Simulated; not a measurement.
# Worked sum: formation energy of the neutral B_C in SiC (3C, zinc blende, F-43m)

Consider the formation energy of the neutral B_C in SiC (3C, zinc blende, F-43m). Reaction: B (R-3m) + 32 SiC (3C, zinc blende) → cell A + C (graphite).

A: a supercell of 64 sites of SiC (3C, zinc blende, F-43m) with B on a C site (4 Si at 1.92 Å); an odd number of electrons; spin state with PBE: no moments.

The program with PAW potentials; structures come from PBE+D3(BJ) relaxations, nuclei static, no net charge. The program runs with its default PAW set. Other levels take these structures. The lattices are those relaxed with PBE+D3(BJ), so at other levels the solids can be strained. Larger cells are relaxed from a start prepared with the learned potential CHGNet, on a coarser mesh till forces fall under 0.03 eV/Å, which some starts already meet. The PAW files were made for PBE and serve at the other functionals too. Space groups of crystals are read within 0.01 Å. Mesh and cell size may move defect energies by 0.1 eV or more. The value holds for the reservoirs listed; other chemical potentials shift it.

Total energies of the cells in eV, at zero smearing width. They compare only within one column; the weights balance every element.

```json
[
 {"cell": "A: SiC:B_C", "atoms": "64", "weight": "+1", "r2SCAN+D4": "-28432.87309"},
 {"cell": "C (graphite)", "atoms": "4", "weight": "+1/4", "r2SCAN+D4": "-1006.96431"},
 {"cell": "B (R-3m)", "atoms": "12", "weight": "−1/12", "r2SCAN+D4": "-1879.72173"},
 {"cell": "SiC (3C, zinc blende)", "atoms": "64", "weight": "−1", "r2SCAN+D4": "-28530.59107"}
]
```

r2SCAN+D4: (-28432.87309) + 1/4 × (-1006.96431) − 1/12 × (-1879.72173) − (-28530.59107) = 2.620 eV.

What follows from the r2SCAN+D4 value: The value above is the C-rich limit, with C (graphite) as reservoir. The host forms with -0.33 eV/atom at this level, so before it gives way to its other element Δμ(C) can go down to -0.33 × 2 = -0.66 eV (other compounds may narrow the range). The defect releases 1 C, so the C-poor limit is 2.62 + 1 × (-0.66) = 1.96 eV.

With the reservoirs of the reaction as written, and without entropy terms or charged states, the share of sites that hold the defect in equilibrium is exp(−2.62 eV/k_BT) = 6.2×10^-14 at 1000 K.
